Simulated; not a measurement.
Structure of liquid or glassy (it is in mid-quench) Ru$_{40}$P$_{10}$ (periodic cell): The frame is taken from the quench, at a set temperature of 2030 K (mean kinetic temperature of the ramp that ends there 2290 K), run with the CHGNet potential and a short-range wall. The volume is set by the preparation, not predicted. It is a model cell: composition and starting density were chosen by hand, and all elements were melted together. Levels lie close to the Fermi energy in this frame, and no moments were tried. The stretch lasted under a few ps.

```
CELL_PARAMETERS angstrom
      8.95589     0.00000     0.00000
      0.00000     8.95589     0.00000
      0.00000     0.00000     8.95589
ATOMIC_POSITIONS crystal
  Ru 0.39761 0.86413 0.64769
  Ru 0.27746 0.84501 0.97511
  Ru 0.07733 0.81125 0.68073
  Ru 0.62878 0.58293 0.23004
  Ru 0.28896 0.21108 0.26749
  Ru 0.02365 0.15398 0.39130
  Ru 0.73217 0.82781 0.19481
  Ru 0.78783 0.16805 0.81249
  Ru 0.98167 0.14645 0.03017
  Ru 0.09752 0.51882 0.52634
  Ru 0.60692 0.44878 0.46546
  Ru 0.80423 0.33736 0.23683
  Ru 0.05602 0.93664 0.20785
  Ru 0.47297 0.98576 0.20207
  Ru 0.00543 0.10764 0.63878
  Ru 0.86167 0.33880 0.58650
  Ru 0.43811 0.29564 0.98451
  Ru 0.18053 0.68460 0.25558
  Ru 0.43167 0.21909 0.50834
  Ru 0.70492 0.07291 0.42863
  Ru 0.71293 0.08743 0.09864
  Ru 0.39393 0.41826 0.71189
  Ru 0.59637 0.62432 0.70038
  Ru 0.30823 0.11199 0.77073
  Ru 0.94023 0.83251 0.44884
  Ru 0.21193 0.43193 0.03437
  Ru 0.03101 0.55114 0.80823
  Ru 0.94830 0.66192 0.05980
  Ru 0.44211 0.62852 0.97927
  Ru 0.55247 0.25157 0.27721
  Ru 0.37496 0.60355 0.50140
  Ru 0.07725 0.39918 0.24893
  Ru 0.25543 0.93959 0.41039
  Ru 0.37334 0.47256 0.24600
  Ru 0.78428 0.87201 0.66790
  Ru 0.68267 0.39948 0.00470
  Ru 0.90821 0.58919 0.32931
  Ru 0.54898 0.92274 0.90367
  Ru 0.88427 0.89324 0.90404
  Ru 0.63244 0.76424 0.44862
  P  0.26668 0.62832 0.79358
  P  0.29725 0.06737 0.04135
  P  0.61733 0.35976 0.75834
  P  0.10599 0.97770 0.85364
  P  0.54438 0.03469 0.62088
  P  0.40390 0.75700 0.29547
  P  0.87046 0.60845 0.62480
  P  0.20353 0.28833 0.53335
  P  0.94403 0.39884 0.00274
  P  0.70344 0.68919 0.94663
```

All values below come from PBE, scalar-relativistic without spin-orbit coupling (plane waves to 420 eV, PAW). Sampling: one k-point at (1/4, 1/4, 1/4); Fermi-Dirac width 0.1 eV; no spin polarisation. One k-point is coarse where levels lie close to the Fermi energy, as here: forces can move by some tenths of an eV/Å on a denser mesh.

### Question
What static pressure (without the ions' kinetic part) does the frame have on this sampling and cutoff?

### Answer
9.11 GPa

### Question
Give the DFT forces beside those of the CHGNet potential, and the mean absolute difference of the components.

### Answer

| atom | Fx | Fy | Fz | Fx CHGNet | Fy CHGNet | Fz CHGNet |
|---|---|---|---|---|---|---|
| Ru1 | -2.65 | -4.63 | 0.61 | -1.51 | -2.75 | 1.00 |
| Ru2 | -1.53 | -2.03 | 0.25 | -0.81 | -2.09 | -0.37 |
| Ru3 | 1.59 | -1.46 | -0.62 | 1.90 | -1.41 | -0.46 |
| Ru4 | 0.57 | -1.35 | -2.52 | -0.20 | -0.27 | -1.49 |
| Ru5 | -2.75 | -2.20 | -1.89 | -2.71 | -2.25 | -1.37 |
| Ru6 | -0.72 | 0.24 | -2.70 | -0.85 | -0.17 | -1.95 |
| Ru7 | 2.23 | 1.21 | -0.70 | 1.41 | 1.28 | -0.68 |
| Ru8 | -1.32 | -0.44 | -0.39 | -1.08 | -0.03 | 0.03 |
| Ru9 | 1.91 | 0.65 | 0.19 | 1.08 | 0.89 | 0.31 |
| Ru10 | 1.74 | 0.19 | -0.87 | 0.86 | 0.27 | 0.04 |
| Ru11 | 1.12 | -0.57 | 1.05 | 1.33 | -0.38 | 1.37 |
| Ru12 | 1.61 | -0.59 | 1.76 | 1.47 | -0.97 | 1.49 |
| Ru13 | -0.97 | -0.30 | -1.45 | -0.33 | -0.16 | -1.31 |
| Ru14 | -0.66 | -2.01 | -0.24 | 0.15 | -1.07 | 0.18 |
| Ru15 | 0.61 | -1.03 | 2.48 | 0.54 | -1.12 | 1.82 |
| Ru16 | -1.26 | 1.41 | -0.49 | -0.89 | 1.26 | -0.36 |
| Ru17 | -0.89 | -1.89 | 0.59 | -0.19 | -2.13 | -0.13 |
| Ru18 | -2.16 | -0.43 | -0.29 | -1.51 | -0.19 | -0.24 |
| Ru19 | 1.07 | -0.56 | 1.19 | 0.67 | -0.42 | 1.05 |
| Ru20 | 1.99 | -0.74 | -0.23 | 1.41 | -0.36 | 0.12 |
| Ru21 | 0.20 | 1.25 | -0.76 | 0.52 | 0.39 | -0.78 |
| Ru22 | -3.37 | -1.55 | 0.83 | -3.09 | -0.75 | 1.01 |
| Ru23 | 1.79 | 1.26 | 1.57 | 1.02 | 0.82 | 1.47 |
| Ru24 | -0.42 | 0.48 | 0.74 | 0.35 | 0.31 | 0.27 |
| Ru25 | 0.40 | 0.91 | -2.13 | 0.23 | 1.01 | -1.32 |
| Ru26 | -0.35 | 0.57 | -3.78 | -0.77 | 0.83 | -3.27 |
| Ru27 | 0.07 | -1.84 | 0.99 | -0.43 | -0.94 | 0.61 |
| Ru28 | 0.23 | -0.13 | 0.43 | -0.24 | -0.39 | 0.21 |
| Ru29 | 1.75 | -1.73 | 0.37 | 1.66 | -1.35 | 0.10 |
| Ru30 | 1.42 | 0.08 | -2.99 | 1.61 | 0.11 | -2.41 |
| Ru31 | -1.37 | 1.66 | 0.41 | -0.82 | 1.27 | 0.35 |
| Ru32 | -0.48 | -0.34 | 1.69 | -0.41 | -0.60 | 0.74 |
| Ru33 | -0.53 | 0.59 | 1.11 | -0.48 | 0.37 | 0.96 |
| Ru34 | 1.23 | 1.10 | 0.42 | 0.98 | 0.95 | 0.29 |
| Ru35 | -1.70 | 0.84 | -0.48 | -2.12 | 0.90 | -0.33 |
| Ru36 | 0.18 | 2.31 | -0.48 | 0.62 | 1.37 | -1.20 |
| Ru37 | -2.69 | 1.19 | 1.25 | -2.46 | 0.90 | 1.27 |
| Ru38 | 1.67 | 0.25 | 0.30 | 0.93 | -0.04 | -0.20 |
| Ru39 | -1.63 | 0.10 | 2.97 | -1.48 | -0.12 | 2.46 |
| Ru40 | -1.55 | 0.49 | 0.59 | -0.64 | 0.73 | 0.19 |
| P41 | -0.05 | 0.63 | -0.94 | 0.20 | 0.90 | -0.65 |
| P42 | 0.47 | 3.82 | 0.69 | 0.01 | 3.34 | 0.33 |
| P43 | 2.93 | -0.90 | -0.34 | 2.36 | -0.67 | -0.34 |
| P44 | 0.23 | 2.59 | 0.29 | 0.29 | 2.05 | 0.47 |
| P45 | 3.38 | 1.21 | 0.91 | 2.54 | 0.20 | 1.19 |
| P46 | 3.10 | 1.28 | 0.02 | 2.21 | 0.38 | -0.49 |
| P47 | -1.67 | 0.65 | -0.45 | -0.78 | 0.64 | -0.94 |
| P48 | -2.36 | -0.11 | 1.20 | -2.02 | -0.41 | 0.70 |
| P49 | 0.32 | -0.42 | -0.44 | -0.01 | -0.39 | -0.09 |
| P50 | -0.71 | 0.24 | 0.29 | -0.53 | 0.25 | 0.34 |
(forces in eV/Å)
Mean absolute difference 0.397 eV/Å against an r.m.s. DFT component of 1.46 eV/Å.
